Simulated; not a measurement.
```xyz
20
Lattice="4.2148 0.0000 0.0000 0.0000 5.9557 0.0000 0.0000 0.0000 20.1126" Properties=species:S:1:pos:R:3 pbc="T T T"
Ge     0.0000     0.0315     0.0393
Ge     2.1074     1.4803    -0.0268
Ge     2.1074     2.9556     2.0123
Ge     0.0000     4.4117     2.0146
Ge     0.0000    -0.0098     4.0188
Ge     2.1074     1.4481     4.0310
Ge     2.1074     2.9675     6.0416
Ge     0.0000     4.4268     6.0330
Ge     0.0000    -0.0104     8.0458
Ge     2.1074     1.4490     8.0544
Ge     2.1074     2.9681    10.0686
Ge     0.0000     4.4260    10.0564
Ge     0.0000    -0.0223    12.0751
Ge     2.1074     1.4338    12.0728
Ge     2.1074     3.0094    14.0481
Ge     0.0000     4.4582    14.1141
Ga     0.0000     0.0876    16.0699
As     2.1074     1.5569    16.0991
Ga     2.1074     3.0655    18.1301
As     0.0000     4.5348    18.1009
```

All values below come from PBE (plane waves to 420 eV, PAW). No spin–orbit coupling; PBE gaps are too small against experiment. Its k-point mesh 7×5×2, Fermi–Dirac width 0.01 eV.

This cell holds two materials in layers. Name them, and give its gap.

A (110) superlattice of 8 layers of Ge and 2 of GaAs (Ge in the diamond type, GaAs in the zinc blende type), in-plane lattice that of InP; the cell holds Ge16Ga2As2.
strain of bulk Ge held on this lattice, in plane and along the normal: +3.46 and +3.37 %, then -1.22 %
strain of bulk GaAs held on this lattice, in plane and along the normal: +3.74 and +3.66 %, then -1.51 %
PBE gap of the superlattice over the mesh and listed points off it: closed, bands overlapping by 0.3 eV
